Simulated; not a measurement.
Functionals compared on a constructed model of the (0001) surface of wurtzite AlN, Al-terminated, 2x2 Si adatom at H3 (bottom of the slab: 3 H on 4 bottom sites), in the program (plane waves, PAW). The structure was relaxed with PBE; the other rows are single points on it. Cutoff 420 eV (500 eV for r2SCAN).

Slab: 44 atoms, 13.3 Å thick at the start with caps and adatoms (thin: gaps and levels are the slab's own); k 4x4x1, smearing 0.025 eV, dipole-corrected; 8 atoms held, the rest relaxed; held to the start's symmetry, so lower structures may exist; spin-polarised, ending with about 1.0 μB a cell; orders that need a larger cell were not tried, no spin-orbit, no U. It is one candidate, not shown to be the stable structure of the face. These notes are the PBE run's. r2SCAN: The program's check for a lower electronic state was not made.

```csv
functional,gap of the slab on its k-mesh (eV),highest filled level below the top vacuum level (eV),magnetic moment of the cell (μB),rough cost of the single point
PBE,0.42,5.56,1.00,–
r2SCAN,0.85,5.75,1.00,roughly 6 core-minutes
```

The program is a first-principles code.
